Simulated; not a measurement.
An input (PBE/PAW, no spin-orbit coupling, earlier PAW set):

Input:
```yaml
crystal:
  lattice:
    - [3.2493101248, 0, 0]
    - [0, 3.2493101248, 0]
    - [0, 0, 17.2976092234]
  atoms:
    - { symbol: N, position: [0.25, -0.25, 0.433585931] }
    - { symbol: Zr, position: [0.75, 0.25, 0.433585931] }
    - { symbol: N, position: [0.75, -0.75, 0.566414069] }
    - { symbol: Zr, position: [1.25, -0.25, 0.566414069] }
basis: { ecutwfc: 420, ecutrho_ratio: 4, xc_grid: 2, fft_grid_basis: typed }
kpoints: { mp_grid: { grid: [14, 14, 1] } }
hamiltonian:
  xc: pbe
  dispersion: none
  pseudopotentials: { paw: { folder: ./paw }, kind: paw }
scf: { occupations: { method: fermi_dirac, width: 0.05 }, convergence: { dr2_threshold: 0.0000000004 } }
relax: { f_tol: 0.01, max_steps: 50 }
output: { forces: true, stress: true }
checkpoint: { write: state.ck, write_every: 1000 }
```

### Question
Which symmetry and how many k-points will the program report, and about how many plane waves at Γ?

### Answer
Space group P4/nmm (ITA 129) with 16 operations, k-points 36 of 196, and 3601 plane waves at Γ.

No phonon test of stability was made. The final runs are not spin-polarised. The cell was made from ZrN in the rock salt structure (space group Fm-3m, No. 225) by this change: a free-standing slab of 2 layers (4 atoms, 2 a layer) is cut normal to the z axis, with 15 Å of vacuum and the in-plane cell held at bulk.
